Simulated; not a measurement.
## SrVO3: uniaxial strain ε_zz = −5.39 %

Start from SrVO3 in the cubic perovskite structure (space group Pm-3m, No. 221; a = 3.841 Å; ferromagnetic). Axes: x, y, z lie along the cube axes.

Perturbation: uniaxial strain ε_zz = −5.39 %, all other strain components held at zero, atoms relaxed at fixed cell.

Computed with r2SCAN, PAW, 500 eV (no spin-orbit coupling). Settings: 12×12×12 k-points, 0.05 eV Fermi–Dirac smearing.

The volume per atom falls by 0.61 Å³ (11.33 Å³ → 10.72 Å³) and the space group changes from Pm-3m (No. 221) to P4/mmm (No. 123). The shortest interatomic distance drops by 0.1035 Å, from 1.920 Å to 1.817 Å and the energy goes up by 42 meV/atom. The pressure (mean of the normal stresses, compression positive) goes from zero to 13.3 GPa and the band gap stays zero. The magnetic state stays ferromagnetic and the largest site moment falls by 0.09 μB (0.82 μB → 0.73 μB). The stress (xx, yy, zz, yz, xz, xy; compression positive) comes out as (8.0, 8.0, 23.9, 0.0, 0.0, 0.0) GPa (rough).

Final structure:

```
CELL_PARAMETERS angstrom
      3.84069     0.00000     0.00000
      0.00000     3.84069     0.00000
      0.00000     0.00000     3.63367
ATOMIC_POSITIONS crystal
  Sr 0.00000 0.00000 0.00000
  V  0.50000 0.50000 0.50000
  O  0.00000 0.50000 0.50000
  O  0.50000 0.50000 0.00000
  O  0.50000 0.00000 0.50000
```

Cost of the whole job for the changed cell (relaxation, final SCF and bands): around 2.4 core-minutes (rough).

Real SrVO3 is a paramagnetic metal without magnetic order; the ferromagnetic state here is the one r2SCAN was run in, and other orders were not compared. Without a gap, meshes like the base's 12×12×12 leave anisotropic stresses uncertain by several tenths of a GPa, and small strain energies with them. No phonon test of stability was made. No Hubbard U is applied.
